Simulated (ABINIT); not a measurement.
**How a calculation on Mg₂Sn (Fm-3m, 3 atoms in the cell) responds to its settings**

```
CELL_PARAMETERS angstrom
      0.00000     3.31289     3.31289
      3.31289     0.00000     3.31289
      3.31289     3.31289     0.00000
ATOMIC_POSITIONS crystal
  Mg 0.25000 0.25000 0.25000
  Mg 0.75000 0.75000 0.75000
  Sn 0.00000 0.00000 0.00000
```

Base run A: PBE, norm-conserving pseudopotentials (PseudoDojo nc-sr-05 PBE standard) (ABINIT), self-consistent single point.

Its settings: pseudos = [Mg.upf, Sn.upf]; ecut = 84 Ry; occopt = 6; tsmear = 0.00367493 Ha; ngkpt = 7 7 7; nshiftk = 1; shiftk = 0 0 0; potentials = PseudoDojo nc-sr-05 PBE standard; nband = 23; kptopt = 1; nstep = 80; tolvrs = 1e-11.

The starting cell comes from a database of computed structures (which also holds hypothetical and non-ambient phases and stackings), without a prior relaxation at this level. Its lattice was rescaled by a random factor within 2.5 % of one. In the base run, with a pressure of about 4 GPa the cell is away from its equilibrium volume at this level.

ΔF is the free energy per atom less that of run A. 

```
run                                        change  ΔF (meV/atom)  pressure (GPa)
---  --------------------------------------------  -------------  --------------
A                                            base           0.00            4.16
B                          lattice scaled by 0.97           93.7           10.40
C     lattice scaled by 0.97; ecut: 84 Ry → 50 Ry         2872.1         -108.50
D                         lattice scaled by 0.985           37.3            7.01
E    lattice scaled by 0.985; ecut: 84 Ry → 50 Ry         2803.7         -106.24
F                         lattice scaled by 1.015          -20.4            1.78
G    lattice scaled by 1.015; ecut: 84 Ry → 50 Ry         2737.9         -101.57
H                          lattice scaled by 1.03          -26.0           -0.15
I     lattice scaled by 1.03; ecut: 84 Ry → 50 Ry         2742.8          -99.36
J                             ecut: 84 Ry → 50 Ry         2763.5         -104.05
```

Run C against A: The free energy rises by 2.87 eV/atom and the pressure goes from 4.16 to -108.5 GPa. Nearly all of this comes from the cutoff, not the compression: 50 Ry is far too low for these pseudopotentials, and the large negative pressure is Pulay stress from the incomplete basis, not a real tension in the crystal.

Run D against A: The free energy rises by 37.3 meV/atom and the pressure goes from 4.16 to 7.01 GPa.
